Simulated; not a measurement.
**A constructed model of the (111)A surface of zinc-blende GaSb (in the relaxation 3 Ga–Si bonds formed), Ga-terminated, 2x2 Si adatom at T4 (bottom of the slab: 3 H on 4 bottom sites)**

All values below come from PBE (plane waves to 420 eV, PAW).

Model: 36-atom slab, 15.1 Å thick at the start with caps and adatoms, 3x3x1 mesh, Fermi-Dirac 0.025 eV, dipole correction, 8 atoms held, the rest relaxed; symmetry of the start imposed; spin-polarised, no spin-orbit, no U. The slab shows no gap over 0.04 eV on its mesh. The starting moment vanished. In PBE it is, or lies within 0.01 eV a 1x1 cell of, the lowest of the 2 structures of its composition computed so far; subsurface sites and larger cells were not tried.

The work function of the top face is 3.83 eV and the energy released by relaxation comes out as 1.99 eV. The cost comes out as around 80 core-minutes (rough).
